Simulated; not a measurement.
A geometry from early in the relaxation of the (111)A surface of zinc-blende CdTe, Cd-terminated, 2x2 with 2 OH on 4 top atoms (bottom of the slab: 2 H on 4 bottom sites).

Host crystal: zinc-blende CdTe, with a band gap (PBE, scalar-relativistic without spin-orbit coupling).

```
CELL_PARAMETERS angstrom
      9.36209     0.00000     0.00000
     -4.68105     8.10781     0.00000
      0.00000     0.00000    33.00000
ATOMIC_POSITIONS crystal
  Te 0.00000 0.00000 0.29770
  Te 0.50000 0.00000 0.29770
  Te 0.00000 0.50000 0.29770
  Te 0.50000 0.50000 0.29770
  Cd 0.33333 0.16667 0.32666
  Cd 0.83333 0.16667 0.32666
  Cd 0.33333 0.66667 0.32666
  Cd 0.83333 0.66667 0.32666
  Te 0.33333 0.16667 0.41352
  Te 0.83333 0.16667 0.41352
  Te 0.33333 0.66667 0.41352
  Te 0.83333 0.66667 0.41352
  Cd 0.16667 0.33333 0.44248
  Cd 0.66667 0.33333 0.44248
  Cd 0.16667 0.83333 0.44248
  Cd 0.66667 0.83333 0.44248
  Te 0.16667 0.33333 0.52934
  Te 0.66667 0.33333 0.52934
  Te 0.16667 0.83333 0.52934
  Te 0.66667 0.83333 0.52934
  Cd 0.00000 0.00000 0.55830
  Cd 0.50000 0.00000 0.55830
  Cd 0.00000 0.50000 0.55830
  Cd 0.50000 0.50000 0.55830
  Te 0.00000 0.00000 0.64516
  Te 0.50000 0.00000 0.64516
  Te 0.00000 0.50000 0.64516
  Te 0.50000 0.50000 0.64516
  Cd 0.33333 0.16667 0.67412
  Cd 0.83333 0.16667 0.67412
  Cd 0.33333 0.66667 0.67412
  Cd 0.83333 0.66667 0.67412
  H  0.00000 0.00000 0.24467
  H  0.50000 0.50000 0.24467
  O  0.33333 0.16667 0.73775
  H  0.41665 0.16667 0.75533
  O  0.83333 0.16667 0.73775
  H  0.91665 0.16667 0.75533
```

Model: 38-atom slab, 16.9 Å thick at the start with caps and adatoms, 3x3x1 mesh, Fermi-Dirac 0.025 eV, dipole correction, one frame; no symmetry held; no spin, no spin-orbit, no U.

Q: Which of the free atoms feel forces over three tenths of the largest in PBE run with an electronic-structure code, and what are they? Held atoms (counted from 1): 9, 10, 11, 12, 13, 14, 15, 16.

A: 

```csv
atom,Fx (eV/Å),Fy,Fz
H33,0.01,-0.01,1.03
H34,0.01,-0.01,1.03
Cd8,0.75,-0.44,0.02
Cd5,0.75,-0.43,0.01
Cd29,0.16,-0.17,0.82
Cd30,0.17,-0.17,0.81
Te1,-0.04,0.02,-0.84
Te4,-0.05,0.03,-0.84
Cd6,-0.72,0.42,-0.07
Cd7,-0.72,0.41,-0.06
Cd31,0.01,0.16,-0.74
Cd32,0.00,0.17,-0.73
H38,0.11,0.00,-0.47
H36,0.11,0.01,-0.47
Te28,-0.01,0.10,0.42
Te27,-0.02,0.10,0.40
O37,-0.39,0.01,-0.07
O35,-0.38,0.01,-0.07
```
